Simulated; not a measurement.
## Element substitutions in WS2

Take WS2 in the 2H-MoS2 type structure (space group P6_3/mmc, No. 194; a = 3.1149 Å, c = 11.7733 Å; layered, stacked along the Cartesian z axis) as the base.

Each row replaces one element on all its sites; cell and atoms are relaxed.

Method: PBEsol-D3(BJ), PAW, 420 eV (scalar-relativistic without spin-orbit coupling), earlier PAW set.

```
case    band gap     density
------  --------  ----------
base     0.66 eV  8.32 g/cm³
W → Mo   0.52 eV  5.42 g/cm³
S → Cl      zero  8.42 g/cm³
W → Re      zero  8.95 g/cm³
```

With W present, leaving out spin-orbit coupling can change the band edges. No phonon test of stability was made. As relaxed here, WCl2 and ReS2 are hypothetical phases, not in the database extracts checked. No Hubbard U is applied, and correlation can decide whether such a compound is a metal. All final runs are without spin polarisation. WCl2 and ReS2 have a high density of states at the Fermi level and may be magnetic at this level.
